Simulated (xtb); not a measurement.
xtb 6.7.1, GFN1-xTB: V(NtBu)(NEt2)(OSiH3)2 (CC[N](CC)[V](=[N]C(C)(C)C)([O][SiH3])[O][SiH3]), 40 atoms. The geometry is a generated start, not checked to be a minimum at this level.

| Quantity | Result |
|---|---|
| method | GFN1-xTB |
| --acc | 1 (default) |
| --etemp (K) | 300 (default) |
| detailed input (--input) | none: ANC optimiser, Lindh (1995) Hessian, microcycle=20, maxdispl=1.0, hlow=0.01 (default) |
| basis functions | 128 |
| valence electrons | 92 |

Charge 0 and multiplicity 1 are set for this test and not shown to be the ground state.

The structure is relaxed from this start with --opt LEVEL for the levels crude, sloppy, loose, lax, normal, tight, vtight, extreme, once each. Up to the end of the extreme run atoms move by at most 0.92 Å along an axis.

Choose the cheapest level whose final energy lies within 1 meV of that of extreme.

vtight: 122 cycles against 122, ending 0.000 meV above.

```
level    cycles  energy above the extreme run (meV)  gradient norm (eV/Å)
-------  ------  ----------------------------------  --------------------
crude         6                                  45                  0.23
sloppy       12                                  24                  0.25
loose        19                                 9.4                  0.13
lax          22                                 6.8                 0.083
normal       36                                 2.2                 0.037
tight        47                                 1.3                 0.022
vtight      122                          under 0.01                0.0024
extreme     122                                   —                0.0024
```
